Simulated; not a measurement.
Start of a relaxation of BP 12R (hcch) (a stacking that need not occur in nature):

```xyz
24
Lattice="3.2162 0.0000 0.0000 -1.6081 2.7853 0.0000 0.0000 0.0000 31.5126" Properties=species:S:1:pos:R:3 pbc="T T T"
B      0.0000     0.0000     0.0000
P      0.0000     0.0000     1.9695
B      0.0000     3.7138     2.6261
P      0.0000     3.7138     4.5956
B      0.0000     1.8569     5.2521
P      0.0000     1.8569     7.2217
B      0.0000     0.0000     7.8782
P      0.0000     0.0000     9.8477
B      0.0000     1.8569    10.5042
P      0.0000     1.8569    12.4738
B      0.0000     0.0000    13.1303
P      0.0000     0.0000    15.0998
B      0.0000     3.7138    15.7563
P      0.0000     3.7138    17.7259
B      0.0000     1.8569    18.3824
P      0.0000     1.8569    20.3519
B      0.0000     3.7138    21.0084
P      0.0000     3.7138    22.9780
B      0.0000     1.8569    23.6345
P      0.0000     1.8569    25.6040
B      0.0000     0.0000    26.2605
P      0.0000     0.0000    28.2301
B      0.0000     3.7138    28.8866
P      0.0000     3.7138    30.8561
```

Calculation: PBE (plane waves to 420 eV, PAW). Scalar-relativistic, without spin–orbit coupling. Its k-point mesh 9×9×1, Fermi–Dirac width 0.01 eV.

Held fixed: nothing of the cell; free forces relaxed under 0.01 eV/Å.

What does it relax into, and how much energy is released?

The energy falls by 0.024 eV, and the end has space group R3m, which the start had and the run cannot lower.

```xyz
24
Lattice="3.2077 0.0000 0.0000 -1.6038 2.7779 0.0000 0.0000 0.0000 31.6664" Properties=species:S:1:pos:R:3 pbc="T T T"
B      0.0000     0.0000     0.0024
P      0.0000     0.0000     1.9898
B      0.0000     3.7039     2.6526
P      0.0000     3.7039     4.6192
B      0.0000     1.8520     5.2769
P      0.0000     1.8520     7.2444
B      0.0000     0.0000     7.9044
P      0.0000     0.0000     9.8933
B      0.0000     1.8520    10.5579
P      0.0000     1.8520    12.5453
B      0.0000     0.0000    13.2081
P      0.0000     0.0000    15.1747
B      0.0000     3.7039    15.8323
P      0.0000     3.7039    17.7998
B      0.0000     1.8520    18.4599
P      0.0000     1.8520    20.4488
B      0.0000     3.7039    21.1133
P      0.0000     3.7039    23.1007
B      0.0000     1.8520    23.7636
P      0.0000     1.8520    25.7302
B      0.0000     0.0000    26.3878
P      0.0000     0.0000    28.3553
B      0.0000     3.7039    29.0153
P      0.0000     3.7039    31.0043
```
